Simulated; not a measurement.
Start from Ba in the bcc (W type) structure (space group Im-3m, No. 229; a = 5.024 Å; relaxed with 0.1 eV smearing). Axes: x, y, z lie along the cube axes.

All numbers come from PBE/PAW, without spin-orbit coupling.

Before the change:

```
Item                             Result
-----------------------------  --------
Pressure                        0.0 GPa
Shortest interatomic distance  435.1 pm
Band gap                           zero
```

The change: uniaxial strain ε_zz = +1.50 %, all other strain components held at zero, atoms relaxed at fixed cell.

Problem. How does this affect the pressure?

Solution. The pressure (mean of the normal stresses, compression positive) is nearly the same (0.0 GPa against -0.1 GPa).

Problem. What happens to the energy relative to the base?

Solution. The energy increases by 0.5 meV/atom.

Problem. What does the calculation give for the shortest interatomic distance after the change?

Solution. The shortest interatomic distance rises by 2.2 pm to 437.3 pm.

Problem. Predict the new band gap.

Solution. The band gap is still zero.

No phonon test of stability was made.
